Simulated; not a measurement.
Starting structure for H2O on the 1x1 (101) surface of anatase TiO2 (cut with top plane O), one in a 2x1 cell, started at the site 'top O'.

Host crystal: anatase TiO2, with a band gap (PBE, scalar-relativistic without spin-orbit coupling).

```xyz
39
Lattice="7.5975 0.0000 0.0000 1.8994 5.2090 0.0000 0.0000 0.0000 28.5000" Properties=species:S:1:pos:R:3 pbc="T T T"
O      1.8994     2.2734     9.5548
O      5.6981     2.2734     9.5548
Ti     1.8994     3.8696    10.4672
Ti     5.6981     3.8696    10.4672
O      3.7988     4.3968    10.2347
O      7.5975     4.3968    10.2347
O      3.7988     0.6610    10.9426
O      7.5975     0.6610    10.9426
Ti     1.8994     1.0646    10.9433
Ti     5.6981     1.0646    10.9433
O      1.8994     2.8956    11.9562
O      5.6981     2.8956    11.9562
O      1.8994     0.6402    13.0347
O      5.6981     0.6402    13.0347
Ti     1.8994     2.3918    13.9586
Ti     5.6982     2.3918    13.9586
O      3.7988     2.8112    14.0001
O      7.5975     2.8112    14.0001
O      1.8994     4.3244    14.4999
O      5.6981     4.3244    14.4999
Ti     3.7987     4.7437    14.5414
Ti     7.5975     4.7437    14.5414
O      1.8994     1.2863    15.4653
O      5.6981     1.2863    15.4653
O      3.7987     4.2399    16.5438
O      7.5975     4.2399    16.5438
Ti     1.8994     0.8619    17.5567
Ti     5.6981     0.8619    17.5567
O      3.7988     1.2655    17.5574
O      7.5975     1.2655    17.5574
O      1.8994     2.7387    18.2653
O      5.6981     2.7387    18.2653
Ti     3.7988     3.2660    18.0328
Ti     7.5975     3.2660    18.0328
O      3.7988     4.8621    18.9452
O      7.5975     4.8621    18.9452
O      3.7988     4.8621    20.5852
H      4.3988     5.6321    20.7352
H      4.3988     4.0921    20.7352
```

These are PBE (plane waves to 420 eV, PAW) values and carry that method's errors.

Model: 39-atom slab, 9.4 Å thick at the start under the adsorbate (thin: gaps and levels are the slab's own), 3x4x1 mesh, Fermi-Dirac 0.01 eV, dipole correction, 14 atoms held, the rest relaxed; no symmetry held; no spin, no spin-orbit, no U, no dispersion correction. Held atoms (counted from 1): 1, 2, 3, 4, 5, 6, 7, 8, 9, 10, 11, 12, 13, 14.

Question: Which atoms move most when this structure relaxes, how far, and what energy is gained?

Answer: the energy falls by 4.17 eV. At the end it is bonded to Ti. In PBE it is, or lies within 0.03 eV of, the lowest of the starts that converged. Moves over a fifth of the largest (Å, atoms counted from 1):

```json
[
 {"atom": "H38", "Δx": "0.20", "Δy": "-3.94", "Δz": "-0.43"},
 {"atom": "H39", "Δx": "-1.33", "Δy": "-2.56", "Δz": "-0.53"},
 {"atom": "O37", "Δx": "-0.03", "Δy": "-2.65", "Δz": "-0.34"}
]
```

Path of the relaxation:

| step | E − E_final (eV) | largest force component (eV/Å) |
|---|---|---|
| 1 | 4.167 | 9.613 |
| 9 | 0.582 | 0.674 |
| 19 | 0.399 | 0.357 |
| 27 | 0.136 | 0.403 |
| 40 | 0.084 | 0.096 |
| 51 | 0.068 | 0.079 |
| 64 | 0.032 | 0.366 |
| 72 | 0.000 | 0.013 |
